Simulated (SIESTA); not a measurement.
## SIESTA run on BAs (F-43m, 2 atoms in the cell): self-consistent single point

Level of theory: SIESTA with GGA PBE, numerical atomic orbitals DZP, PseudoDojo PBE standard norm-conserving potentials (rewritten from UPF to PSML).

Input as run:

```
# files in the folder: B.psml As.psml (PseudoDojo PBE standard)
SystemName  BAs
SystemLabel siesta

NumberOfAtoms                2
NumberOfSpecies              2
%block ChemicalSpeciesLabel
  1 5 B
  2 33 As
%endblock ChemicalSpeciesLabel
LatticeConstant              1.0 Ang
%block LatticeVectors
     0.000000000    2.382830000    2.382830000
     2.382830000    0.000000000    2.382830000
     2.382830000    2.382830000    0.000000000
%endblock LatticeVectors
AtomicCoordinatesFormat      ScaledCartesian
%block AtomicCoordinatesAndAtomicSpecies
     0.000000000    0.000000000    0.000000000  1
     1.191415000    1.191415000    1.191415000  2
%endblock AtomicCoordinatesAndAtomicSpecies

XC.functional                GGA
XC.authors                   PBE
PAO.BasisSize                DZP
PAO.EnergyShift              0.005 Ry
MeshCutoff                   300 Ry
%block kgrid.MonkhorstPack
    4   0   0  0.0
    0   4   0  0.0
    0   0   4  0.0
%endblock kgrid.MonkhorstPack
OccupationFunction           FD
ElectronicTemperature        232.09 K

MaxSCFIterations             150
SCF.Mixer.Method             Pulay
SCF.Mixer.Weight             0.2
SCF.Mixer.History            8
SCF.DM.Tolerance             1.0E-05
Diag.ParallelOverK           true
WriteForces                  true
```

The program printed (abridged):

```
reinit: Reading from file input.fdf

reinit: System Name: BAs
reinit: System Label: siesta

coor:   Atomic-coordinates input format  =     Cartesian coordinates
coor:                                          (in units of alat)

siesta: Atomic coordinates (Bohr) and species
siesta:      0.00000   0.00000   0.00000  1        1
siesta:      2.25145   2.25145   2.25145  2        2

siesta: System type = bulk

initatomlists: Number of atoms, orbitals, and projectors:      2    31    26

siesta: ******************** Simulation parameters ****************************
redata: Spin configuration                          = none
redata: Time-Reversal Symmetry                      = T
redata: Number of Atomic Species                    =        2
redata: Mesh Cutoff                                 =   300.0000 Ry
redata: Net charge of the system                    =     0.0000 |e|
redata: Min. number of SCF Iter                     =        0
redata: Max. number of SCF Iter                     =      150
redata: SCF convergence failure will abort job
redata: SCF mix quantity                            = Hamiltonian
redata: Mix DM or H after convergence               =   F
redata: Recompute H after scf cycle                 =   F
redata: Mix DM in first SCF step                    =   T
redata: No kicks to SCF
redata: DM Mixing Weight for Kicks                  =     0.5000
redata: Require Harris convergence for SCF          =   F
redata: Harris energy tolerance for SCF             =     0.000100 eV
redata: Require DM convergence for SCF              =   T
redata: DM tolerance for SCF                        =     0.000010
redata: Require EDM convergence for SCF             =   F
redata: EDM tolerance for SCF                       =     0.001000 eV
redata: Require H convergence for SCF               =   T
redata: Hamiltonian tolerance for SCF               =     0.001000 eV
redata: Require (free) Energy convergence for SCF   =   F
redata: (free) Energy tolerance for SCF             =     0.000100 eV
redata: Using DFT-D3 dispersion                     =   F
redata: Using Saved Data (generic)                  =   F
redata: Method of Calculation                       = Diagonalization
redata: Electronic Temperature                      =   232.0900 K
redata: Number of TDED substeps                     =        3
redata: Dynamics option                             = Single-point calculation
redata: Save all siesta data in one NC              =   F
redata: ***********************************************************************

%block SCF.Mixers
  Pulay
%endblock SCF.Mixers

%block SCF.Mixer.Pulay
  # Mixing method
  method pulay
  variant stable

  # Mixing options
  weight 0.2000
  weight.linear 0.2000
  history 8
%endblock SCF.Mixer.Pulay

DM_history_depth set to one: no extrapolation allowed by default for geometry relaxation
Size of DM history Fstack: 1
Total number of electrons:    18.000000
Total ionic charge:    18.000000

* ProcessorY, Blocksize:    1  32

* Orbital distribution balance (max,min):    31    31

k-point displ. along   1 input, could be:     0.00    0.50
k-point displ. along   2 input, could be:     0.00    0.50
k-point displ. along   3 input, could be:     0.00    0.50
 Kpoints in:           48 . Kpoints trimmed:           44

siesta: k-grid: Number of k-points = 44
siesta: k-points from Monkhorst-Pack grid
siesta: k-cutoff (effective) =     6.740 Ang
siesta: k-point supercell and displacements
siesta: k-grid:     4     0     0      0.000
siesta: k-grid:     0     4     0      0.000
siesta: k-grid:     0     0     4      0.000

diag: Algorithm                                     = D&C
diag: Parallel over k                               =   F
diag: Use parallel 2D distribution                  =   F
diag: Parallel block-size                           = 32
diag: Parallel distribution                         =     1 x     1
diag: Used triangular part                          = Lower
diag: Absolute tolerance                            =  0.100E-15
diag: Orthogonalization factor                      =  0.100E-05
diag: Memory factor                                 =  1.0000

superc: Internal auxiliary supercell:     5 x     5 x     5  =     125
superc: Number of atoms, orbitals, and projectors:    250   3875   3250

                        Single-point calculation

superc: Internal auxiliary supercell:     5 x     5 x     5  =     125
superc: Number of atoms, orbitals, and projectors:    250   3875   3250

outcell: Unit cell vectors (Ang):
        0.000000    2.382830    2.382830
        2.382830    0.000000    2.382830
        2.382830    2.382830    0.000000

outcell: Cell vector modules (Ang)   :    3.369831    3.369831    3.369831
outcell: Cell angles (23,13,12) (deg):     60.0000     60.0000     60.0000
outcell: Cell volume (Ang**3)        :     27.0588
new_DM -- step:     1
Initializing Density Matrix...

Attempting to read DM from file... Failed...
DM filled with atomic data:

InitMesh: MESH = 30 x 30 x 30 = 27000
InitMesh: Mesh cutoff (required, used) =   300.000   328.564 Ry

stepf: Fermi-Dirac step function

        iscf     Eharris(eV)        E_KS(eV)     FreeEng(eV)     dDmax    Ef(eV) dHmax(eV)
   scf:    1    -2958.261428    -2964.466791    -2964.466791  1.777913 -4.362695  2.945291
   scf:    2    -2965.465745    -2965.016152    -2965.016152  0.089212 -4.032908  1.537010
   scf:    3    -2965.309332    -2965.222796    -2965.222796  0.097125 -3.759525  0.187569
   scf:    4    -2965.222509    -2965.222891    -2965.222891  0.027771 -3.742029  0.116965
   scf:    5    -2965.224156    -2965.223601    -2965.223601  0.004516 -3.730123  0.045721
   scf:    6    -2965.223823    -2965.223751    -2965.223751  0.003126 -3.743900  0.000763
   scf:    7    -2965.223751    -2965.223751    -2965.223751  0.000052 -3.744436  0.000302
   scf:    8    -2965.223751    -2965.223751    -2965.223751  0.000043 -3.744545  0.000016
mix: Pulay -- inversion failed, > SVD [rank/size] 4 / 7
   scf:    9    -2965.223751    -2965.223751    -2965.223751  0.000002 -3.744558  0.000010

SCF Convergence by DM+H criterion
max |DM_out - DM_in|         :     0.0000015295
max |H_out - H_in|      (eV) :     0.0000103972
SCF cycle converged after 9 iterations

Using DM_out to compute the final energy and forces

siesta: E_KS(eV) =            -2965.2238

siesta: E_KS - E_eggbox =     -2965.2238

siesta: Atomic forces (eV/Ang):
     1    0.001828    0.001828    0.001828
     2   -0.001795   -0.001795   -0.001795
   Tot    0.000034    0.000034    0.000034
   Max    0.001828
   Res    0.001812    sqrt( Sum f_i^2 / 3N )
   Max    0.001828    constrained

Stress tensor Voigt[x,y,z,yz,xz,xy] (kbar):      -83.72      -83.72      -83.72       -1.78       -1.78       -1.78
(Free)E + p*V (eV/cell)    -2963.8098
Target enthalpy (eV/cell)    -2965.2238

siesta: Program's energy decomposition (eV):
siesta: Ebs     =      -497.493653
siesta: Eions   =      3141.533652
siesta: Ena     =       147.227372
siesta: Ekin    =      2128.093420
siesta: Enl     =     -1419.263552
siesta: Eso     =         0.000000
siesta: Edftu   =         0.000000
siesta: DEna    =         0.243272
siesta: DUscf   =         0.548304
siesta: DUext   =         0.000000
siesta: Ex      =      -643.385630
siesta: Ec      =       -37.153285
siesta: Exc     =      -680.538915
siesta: Eharris =     -2965.223751
siesta: Etot    =     -2965.223751
siesta: FreeEng =     -2965.223751

siesta: Stress tensor (static) (eV/Ang**3):
siesta:    -0.052254   -0.001113   -0.001113
siesta:    -0.001113   -0.052254   -0.001113
siesta:    -0.001113   -0.001113   -0.052254

siesta: Cell volume =         27.058840 Ang**3

siesta: Pressure (static):
siesta:                Solid            Molecule  Units
siesta:           0.00056912          0.00056999  Ry/Bohr**3
siesta:           0.05225400          0.05233376  eV/Ang**3
siesta:          83.72013376         83.84792560  kBar
```

The run converged in 9 iterations.

The starting cell has typed, rounded lattice constants, without a prior relaxation at this level. Its lattice was rescaled by up to half a per cent. Values carry the incompleteness of an atom-centred basis. With a pressure of about 8 GPa the cell is away from its equilibrium volume at this level.
